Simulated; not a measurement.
Consider a (001) superlattice of 4 unit cells of SrSnO3 and 4 of BaSnO3 (both in the cubic perovskite type), in-plane lattice that of BaSnO3 strained by +3 %; the cell holds Sr4O24Sn8Ba4 (SrSnO3 held in this type, which need not be the stable form; untilted and non-polar, as the cell's symmetry holds it, where a distortion can lie lower).

The numbers are results of PBE (plane waves to 420 eV, PAW), not measurements. Scalar-relativistic, without spin–orbit coupling. Its k-point mesh 7×7×1, Fermi–Dirac width 0.01 eV.

Predict its period and gap.


- period = 32.49 Å
- in-plane lattice vector = 4.301 Å
- strain of bulk SrSnO3 held on this lattice, in plane and along the normal = +4.73 %, then -2.17 %
- strain of bulk BaSnO3 held on this lattice, in plane and along the normal = +3.00 %, then -1.62 %
- PBE gap of the superlattice over the mesh and listed points off it = 0.05 eV
